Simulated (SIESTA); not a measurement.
```xyz
4
Lattice="1.4894 0.8599 5.6161 -1.4894 0.8599 5.6161 0.0000 -1.7198 5.6161" Properties=species:S:1:pos:R:3 pbc="T T T"
Cu     0.0000     0.0000     0.0000
Cr     0.0000     0.0000     8.4241
O      0.0000     0.0000     1.7960
O      0.0000     0.0000    15.0522
```
Moments meant for the start (each program seeds them in its own way; μB, in the order of the atoms Cu Cr O O): 0.0 3.0 0.0 0.0.

Method: GGA PBEsol+U, numerical atomic orbitals TZP, PseudoDojo PBEsol standard norm-conserving potentials (rewritten from UPF to PSML) (SIESTA 5.4.2).

The set-up and first iterations of a SIESTA log for CrCuO₂ (R-3m, 4 atoms in the cell):

```
reinit: Reading from file input.fdf

reinit: System Name: CrCuO2
reinit: System Label: crcuo2

NOTE on units for spin output:
{S} is the spin magnetic moment, in units of the Bohr magneton,
assuming a g-factor for the electron spin of exactly 2.
The spin magnetic moment is then numerically equal to the charge inbalance,
in units of electrons, between the spin-up and -down channels.

coor:   Atomic-coordinates input format  =     Fractional

siesta: Atomic coordinates (Bohr) and species
siesta:      0.00000   0.00000   0.00000  1        1
siesta:      0.00000   0.00000  15.91926  2        2
siesta:      0.00000   0.00000   3.39399  3        3
siesta:      0.00000   0.00000  28.44453  3        4

siesta: System type = bulk

initatomlists: Number of atoms, orbitals, and projectors:      4    84    62

siesta: ******************** Simulation parameters ****************************
redata: Spin configuration                          = collinear
   [... lines left out ...]
diag: Orthogonalization factor                      =  0.100E-05
diag: Memory factor                                 =  1.0000

superc: Internal auxiliary supercell:     9 x     9 x     9  =     729
superc: Number of atoms, orbitals, and projectors:   2916  61236  45198

                        Single-point calculation

superc: Internal auxiliary supercell:     9 x     9 x     9  =     729
superc: Number of atoms, orbitals, and projectors:   2916  61236  45198

outcell: Unit cell vectors (Ang):
        1.489407    0.859910    5.616073
       -1.489407    0.859910    5.616073
        0.000000   -1.719820    5.616073

outcell: Cell vector modules (Ang)   :    5.873504    5.873504    5.873505
outcell: Cell angles (23,13,12) (deg):     29.3790     29.3790     29.3790
outcell: Cell volume (Ang**3)        :     43.1569
new_DM -- step:     1
Initializing Density Matrix...

Attempting to read DM from file... Failed...
DM filled with atomic data (user-defined):

InitMesh: MESH = 60 x 60 x 60 = 216000
InitMesh: Mesh cutoff (required, used) =   300.000   315.456 Ry
hubbard_term: recalculating local occupations    1
hubbard_term: maximum change in local occup.    0.729451
hubbard_term: recalculating Hamiltonian

stepf: Fermi-Dirac step function
hubbard_term: recalculating local occupations    1
hubbard_term: maximum change in local occup.    0.196748
hubbard_term: recalculating Hamiltonian
        iscf     Eharris(eV)        E_KS(eV)     FreeEng(eV)     dDmax    Ef(eV) dHmax(eV)
   scf:    1    -8071.965836    -8337.992572    -8338.169937  1.289159  2.257067 81.569402
     spin moment: {S} , |S| = {        0.0        0.0    3.21405 }     3.21405
   scf:    2    -8264.235464    -8406.473181    -8406.531170  0.596105  0.561663 48.897345
     spin moment: {S} , |S| = {        0.0        0.0    1.15791 }     1.15791
   scf:    3    -8482.960994    -8461.340418    -8461.349791  0.215740 -0.608416 14.044315
     spin moment: {S} , |S| = {        0.0        0.0    2.98337 }     2.98337
   scf:    4    -8471.108136    -8467.430380    -8467.431710  0.180963 -1.958628  4.823473
     spin moment: {S} , |S| = {        0.0        0.0    3.00005 }     3.00005
   scf:    5    -8468.293699    -8467.968798    -8467.970283  0.047312 -2.367630  2.064534
     spin moment: {S} , |S| = {        0.0        0.0    3.00013 }     3.00013
   scf:    6    -8467.828548    -8467.962566    -8467.962966  0.051777 -2.849537  1.971071
     spin moment: {S} , |S| = {        0.0        0.0    3.00003 }     3.00003
   scf:    7    -8468.134553    -8468.104411    -8468.105042  0.022248 -2.997201  0.883312
     spin moment: {S} , |S| = {        0.0        0.0    3.00008 }     3.00008
   scf:    8    -8467.649878    -8467.955974    -8467.957800  0.063235 -2.945411  2.033255
     spin moment: {S} , |S| = {        0.0        0.0    3.00064 }     3.00064
   [... lines left out ...]
```

Question: Will this run converge, and how will it end?

Answer: The run converged in 35 iterations. Convergence of the loop says nothing yet on basis, mesh or lower states. It ends on: free energy E − TS -8468.4951 eV; top of the valence band (on the code's own zero) -3.49 eV; gap on the k-point mesh 1.40 eV; pressure 1.82 GPa; largest force (vector length) 0.735 eV/Å; size of the cell's spin moment 3.00 μB; site moments (μB, in the program's spheres or projections) Cu -0.03, Cr 3.19, O -0.08, O -0.08. The log goes on:

```
     spin moment: {S} , |S| = {        0.0        0.0    3.00004 }     3.00004
hubbard_term: recalculating local occupations   16
   [... lines left out ...]
     spin moment: {S} , |S| = {        0.0        0.0    3.00004 }     3.00004
hubbard_term: recalculating local occupations   24
hubbard_term: maximum change in local occup.    0.000210
   scf:   34    -8468.494880    -8468.494880    -8468.495052  0.000027 -2.716889  0.001225
     spin moment: {S} , |S| = {        0.0        0.0    3.00004 }     3.00004
hubbard_term: recalculating local occupations   25
hubbard_term: maximum change in local occup.    0.000213
   scf:   35    -8468.494914    -8468.494913    -8468.495085  0.000069 -2.716917  0.000461
     spin moment: {S} , |S| = {        0.0        0.0    3.00004 }     3.00004
SCF Convergence by DM+H criterion
max |DM_out - DM_in|         :     0.0000689205
max |H_out - H_in|      (eV) :     0.0004607200
DFT+U population converged by dTol_pop criteria:
max |pop(DFT+U)_i - pop(DFT+U)_j|:     0.0002126895
SCF cycle converged after 35 iterations

Using DM_out to compute the final energy and forces
hubbard_term: recalculating local occupations   26
hubbard_term: maximum change in local occup.    0.000213
hubbard_term: recalculating Hamiltonian and forces

siesta: E_KS(eV) =            -8468.4949

siesta: E_KS - E_eggbox =     -8468.4949

siesta: Atomic forces (eV/Ang):
     1    0.000000   -0.000000    0.000000
     2    0.000000    0.000000   -0.000000
     3   -0.000000    0.000003    0.734567
     4   -0.000000   -0.000003   -0.734567
   Tot    0.000000    0.000000    0.000000
   Max    0.734567
   Res    0.299886    sqrt( Sum f_i^2 / 3N )
   Max    0.734567    constrained

   [... lines left out ...]
siesta: FreeEng =     -8468.495052
siesta: Cell volume =         43.156914 Ang**3
siesta:          18.16617555        138.66658638  kBar
   [... lines left out ...]
   4  3.266   0.711  -0.104   0.246   0.660   0.651   0.660  -0.175  -0.230
             -0.175   0.320   0.360   0.320   0.003   0.006   0.004   0.006

              0.003

mulliken: Qtot =       21.000

Mulliken Atomic Populations:
Atom #   charge [q] valence [e]      Sz [e]  Species
     1     0.220964   18.779036   -0.027783  Cu
     2     0.677558   13.322442    3.193677  Cr
     3    -0.449261    6.449261   -0.082928  O
     4    -0.449261    6.449261   -0.082928  O
 Total     0.000000                3.000037
```

For comparison: a first run (DFT, LDA PW92+U, numerical atomic orbitals TZP, PseudoDojo LDA standard norm-conserving potentials (rewritten from UPF to PSML)) was changed to give this one (XC.functional: LDA → GGA; XC.authors: PW92 → PBEsol; pseudopotentials: PseudoDojo LDA standard → PseudoDojo PBEsol standard), and from it to this one the pressure goes from -4.56 to 1.82 GPa, the largest force goes from 0.716 to 0.735 eV/Å, the gap on the mesh hardly changes (1.410 to 1.404 eV) and the size of the net moment stays at 0.75 μB/atom.

The starting cell was generated: these elements placed on a structure prototype, without a prior relaxation; it need not be a known phase or ordering of this composition. Its lattice was rescaled by a random factor within 2.5 % of one. With one magnetic atom in the cell only a parallel order is possible. With U or open f shells several self-consistent states can exist. Values carry the incompleteness of an atom-centred basis.

The run was DFT, GGA PBEsol+U, numerical atomic orbitals TZP, PseudoDojo PBEsol standard norm-conserving potentials (rewritten from UPF to PSML). Main settings of its input:

* **XC.functional**: GGA
* **XC.authors**: PBEsol
* **potentials**: PseudoDojo PBEsol standard
* **PAO.BasisSize**: TZP
* **PAO.EnergyShift**: 0.01 Ry
* **MeshCutoff**: 300 Ry
* **kgrid.MonkhorstPack**: 6 6 6
* **OccupationFunction**: FD
* **ElectronicTemperature**: 1160.45 K
* **Spin**: polarized
* **DM.InitSpin**: [1 +0.00, 2 +3.00, 3 +0.00, 4 +0.00]
* **DFTU.ProjectorGenerationMethod**: 2
